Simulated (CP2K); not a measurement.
Worked example: self-consistent single point of Cu3N (Pm-3m, 4 atoms in the cell) in CP2K.

Level of theory: LDA (Pade form), GPW, DZVP-MOLOPT-SR-GTH basis, GTH-PADE potentials (GTH_POTENTIALS) run with CP2K.

```
Cu3N
1.0
    3.74986     0.00000     0.00000
    0.00000     3.74986     0.00000
    0.00000     0.00000     3.74986
Cu N
3 1
Direct
  0.00000   0.00000   0.50000
  0.50000   0.00000   0.00000
  0.00000   0.50000   0.00000
  0.00000   0.00000   0.00000
```

Reference input (self-consistent single point, DFT PBE, GPW, DZVP-MOLOPT-SR-GTH basis, GTH-PBE potentials (GTH_POTENTIALS)): CUTOFF = 600 Ry; REL_CUTOFF = 40 Ry; SMEAR/METHOD = FERMI_DIRAC; ELECTRONIC_TEMPERATURE = 1578.21 K; KPOINTS/SCHEME = MONKHORST-PACK 6 6 6; GAMMA_CENTERED = T; XC_FUNCTIONAL = PBE; Cu/BASIS_SET = DZVP-MOLOPT-SR-GTH-q11; Cu/POTENTIAL = GTH-PBE-q11; N/BASIS_SET = DZVP-MOLOPT-SR-GTH-q5; N/POTENTIAL = GTH-PBE-q5; METHOD = GPW. This run's input differs from it in these lines:

```diff
@@ -44,3 +44,3 @@
     &XC
-      &XC_FUNCTIONAL PBE
+      &XC_FUNCTIONAL PADE
       &END XC_FUNCTIONAL
@@ -77,3 +77,3 @@
       BASIS_SET DZVP-MOLOPT-SR-GTH-q11
-      POTENTIAL GTH-PBE-q11
+      POTENTIAL GTH-PADE-q11
     &END KIND
@@ -81,3 +81,3 @@
       BASIS_SET DZVP-MOLOPT-SR-GTH-q5
-      POTENTIAL GTH-PBE-q5
+      POTENTIAL GTH-PADE-q5
     &END KIND
```

Log, with long lists cut:

```
 SCF WAVEFUNCTION OPTIMIZATION

  Step     Update method      Time    Convergence         Total energy    Change
     1 NoMix/Diag. 0.30E+00      -     0.57333583      -154.2253838914 -1.54E+02
     2 Broy./Diag. 0.30E+00      -     0.23210121      -157.8478701483 -3.62E+00
     3 Broy./Diag. 0.30E+00      -     0.09833604      -154.6080834989  3.24E+00
     4 Broy./Diag. 0.30E+00      -     0.05906236      -154.1170762511  4.91E-01
     5 Broy./Diag. 0.30E+00      -     0.00963279      -154.1856569639 -6.86E-02
     6 Broy./Diag. 0.30E+00      -     0.00396743      -154.2806105636 -9.50E-02
   [... 8 lines left out ...]
    15 Broy./Diag. 0.30E+00      -     0.00000118      -154.1748704634 -9.87E-06
    16 Broy./Diag. 0.30E+00      -     0.00000061      -154.1748709575 -4.94E-07
    17 Broy./Diag. 0.30E+00      -     0.00000057      -154.1748729612 -2.00E-06
    18 Broy./Diag. 0.30E+00      -     0.00000006      -154.1748756118 -2.65E-06
  *** SCF run converged in    18 steps ***

  Overlap energy of the core charge distribution:               0.00000041649033
  Self energy of the core charge distribution:               -217.59585880358748
  Core Hamiltonian energy:                                     72.15062246760986
  Hartree energy:                                              16.52585122442328
  Exchange-correlation energy:                                -25.25469062005323
  Electronic entropic energy:                                  -0.00080029705266
  Fermi energy:                                                 0.16562251392623

  Total energy:                                              -154.17487561184637
  Total energy (extrapolated to T->0):                       -154.17447546332005

   [... lines left out ...]

 STRESS| Analytical stress tensor [bar]
 STRESS|                        x                   y                   z
 STRESS|      x       -2.34489600112E+03  -2.55173366687E-03  -2.55173401025E-03
 STRESS|      y       -2.55173366687E-03  -2.34480354498E+03  -2.55171327526E-03
 STRESS|      z       -2.55173401025E-03  -2.55171327526E-03  -2.34471515456E+03
 STRESS| 1/3 Trace                                            -2.34480490022E+03
```

The run converged in 18 iterations. Against the reference run the pressure goes from 11.02 to -0.23 GPa.

The starting cell comes from a database of computed structures (which also holds hypothetical and non-ambient phases and stackings), without a prior relaxation at this level. Its lattice was rescaled by a random factor within 2.5 % of one. Spin polarisation is off. Values carry the incompleteness of an atom-centred basis. The run gives no clean gap (levels at the Fermi energy touch, overlap or are partly filled at this smearing), which alone does not show that the compound is a metal.
